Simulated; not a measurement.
A periodic model of molten Si₂₀O₃₀C₁₀H₂₀: The frame is taken from the liquid, at a set temperature of 2200 K (mean kinetic temperature of the stretch 2490 K), run with the CHGNet potential and a short-range wall. O atoms were pushed apart under 1.9 Å during the dynamics, to hinder bonds among them. The volume is set by the preparation, not predicted. It is a model cell: composition and starting density were chosen by hand, and all elements were melted together. Levels lie close to the Fermi energy in this frame, and no moments were tried. The stretch lasted under a few ps.

```
CELL_PARAMETERS angstrom
     10.70471     0.00000     0.00000
      0.00000    10.70471     0.00000
      0.00000     0.00000    10.70471
ATOMIC_POSITIONS crystal
  Si 0.69519 0.82306 0.80993
  Si 0.47208 0.44327 0.37531
  Si 0.10992 0.54878 0.68375
  Si 0.04678 0.53698 0.21871
  Si 0.76970 0.27893 0.32245
  Si 0.36845 0.37766 0.64741
  Si 0.74224 0.53084 0.18311
  Si 0.85761 0.31836 0.75536
  Si 0.99894 0.32772 0.53206
  Si 0.42483 0.52158 0.01397
  Si 0.17415 0.14133 0.63722
  Si 0.03998 0.61125 0.96795
  Si 0.26506 0.75241 0.99882
  Si 0.33414 0.03053 0.28418
  Si 0.71021 0.94902 0.41297
  Si 0.50435 0.93465 0.86807
  Si 0.42623 0.27110 0.18691
  Si 0.20082 0.26122 0.44660
  Si 0.64178 0.46424 0.82443
  Si 0.08649 0.74517 0.57579
  O  0.54386 0.78998 0.80390
  O  0.88930 0.73279 0.32953
  O  0.27103 0.14678 0.36099
  O  0.63143 0.60529 0.75711
  O  0.85593 0.04380 0.96717
  O  0.05229 0.51210 0.82566
  O  0.40769 0.13109 0.16365
  O  0.74596 0.91843 0.70388
  O  0.85363 0.65527 0.81130
  O  0.76895 0.16412 0.74973
  O  0.50043 0.05658 0.81403
  O  0.33299 0.62516 0.10856
  O  0.68586 0.23998 0.07297
  O  0.54818 0.49379 0.93783
  O  0.75693 0.38057 0.86121
  O  0.85519 0.33014 0.60081
  O  0.42609 0.29716 0.34036
  O  0.08885 0.67933 0.27522
  O  0.45712 0.41620 0.11828
  O  0.07918 0.49265 0.07481
  O  0.81721 0.03676 0.55312
  O  0.71405 0.67314 0.25815
  O  0.28372 0.84879 0.11670
  O  0.29297 0.25026 0.60054
  O  0.57609 0.72524 0.46840
  O  0.06197 0.59097 0.55177
  O  0.10813 0.74480 0.96899
  O  0.31016 0.38954 0.97129
  O  0.85949 0.39874 0.24641
  O  0.07047 0.15679 0.51146
  C  0.90325 0.69399 0.91434
  C  0.64604 0.45774 0.34349
  C  0.67122 0.79470 0.46621
  C  0.93924 0.10093 0.98197
  C  0.29255 0.30012 0.03007
  C  0.24678 0.96025 0.16392
  C  0.76156 0.73919 0.35208
  C  0.53912 0.34618 0.74677
  C  0.66292 0.18724 0.16362
  C  0.80504 0.06451 0.68203
  H  0.96249 0.78806 0.49857
  H  0.39548 0.01607 0.56797
  H  0.51314 0.25491 0.80061
  H  0.54130 0.70034 0.38708
  H  0.01768 0.73455 0.26557
  H  0.77883 0.94609 0.30684
  H  0.20328 0.70060 0.69559
  H  0.53627 0.62123 0.71725
  H  0.14212 0.98241 0.14332
  H  0.32127 0.62875 0.93942
  H  0.36969 0.02982 0.63819
  H  0.22599 0.04697 0.58880
  H  0.59865 0.30400 0.67646
  H  0.61910 0.05930 0.38969
  H  0.12341 0.47002 0.31756
  H  0.93654 0.79636 0.95226
  H  0.40358 0.83264 0.93358
  H  0.39570 0.49238 0.48533
  H  0.71078 0.52067 0.41590
  H  0.44232 0.94194 0.31502
```

Calculation: PBE, scalar-relativistic without spin-orbit coupling (plane waves to 420 eV, PAW). Sampling: the zone centre alone; Fermi-Dirac width 0.1 eV; no spin polarisation. One k-point is coarse where levels lie close to the Fermi energy, as here: forces can move by some tenths of an eV/Å on a denser mesh.

**Question.** What static pressure (without the ions' kinetic part) does the frame have on this sampling and cutoff?

**Answer.** 1.13 GPa

**Question.** Predict the force on each atom.

**Answer.** 
```
atom     Fx     Fy     Fz
----  -----  -----  -----
Si1    0.58  -0.51   1.23
Si2    2.43   0.70  -0.63
Si3    3.42  -3.82   4.35
Si4    0.95   0.16   2.48
Si5    0.67   3.27   0.22
Si6    1.73   2.30   1.10
Si7    0.04  -1.56   1.89
Si8    1.42  -1.63   1.58
Si9   -0.87   0.24   0.54
Si10  -2.57   1.39   2.21
Si11  -4.53   3.43   5.52
Si12  -0.22  -5.34  -1.78
Si13   2.10  -1.73   1.70
Si14   1.62   1.42  -1.17
Si15  -1.84   2.30   3.65
Si16  -0.17  -8.42   3.47
Si17  -0.59   4.62  -0.87
Si18   0.51   0.04  -2.91
Si19  -4.24   0.58  -1.71
Si20  -0.05   2.31  -2.42
O21   -0.64   2.23  -1.05
O22   -4.38   1.95   2.82
O23   -1.01  -1.57   0.77
O24   -1.65  -1.02  -2.63
O25   -4.59  -3.29  -0.67
O26    0.62   1.94   0.88
O27    0.55  -3.48   0.58
O28    0.66   1.80   0.84
O29   -0.02   2.37   2.29
O30    1.51  -4.03  -2.41
O31   -0.61   7.01  -2.89
O32    1.13  -0.01  -1.07
O33    0.21   0.01  -1.22
O34   -0.12   1.38   1.23
O35    1.98   0.27  -0.53
O36   -0.16   0.45  -0.91
O37    0.94   1.59  -0.95
O38    0.87  -1.94  -1.85
O39    1.67  -2.49   4.76
O40   -0.83   2.37  -1.17
O41    0.29   2.80   2.98
O42   -2.18   0.81   0.57
O43   -0.41   1.56   1.05
O44   -0.27  -1.11  -0.78
O45   -5.17  -2.49   1.43
O46   -1.54   1.55  -1.92
O47    3.32   0.53   0.85
O48   -1.20   1.63  -3.64
O49   -0.31   0.56  -0.23
O50    1.02   1.88  -0.22
C51   -0.38   0.58  -1.09
C52    0.89  -0.32   1.13
C53    5.97   0.84  -4.47
C54    4.87   3.25   0.94
C55   -1.15  -2.09   1.60
C56   -3.63  -2.03  -1.23
C57    4.30  -1.23  -1.02
C58   -2.18  -1.78  -0.94
C59   -0.16   0.32   0.86
C60   -3.12  -1.60  -3.82
H61    0.32  -0.22   0.83
H62   -0.10   0.13   1.71
H63    0.55   1.55  -0.28
H64    0.11   0.08   0.01
H65   -0.59   0.86   0.28
H66    2.37   0.33  -2.04
H67   -1.53  -1.10  -0.01
H68    3.80  -0.55   1.68
H69    1.72  -0.05   0.21
H70    0.37  -0.44  -2.76
H71    1.49  -0.63  -1.81
H72    2.22  -5.26  -2.45
H73    0.09  -0.34  -1.00
H74    0.31  -0.63   0.59
H75   -0.56  -0.64  -0.63
H76   -2.46  -1.39  -1.31
H77   -0.92   0.94   0.38
H78   -0.20  -0.35   0.32
H79   -1.90  -1.85  -1.55
H80   -0.57   0.64   0.49
```
(forces in eV/Å)
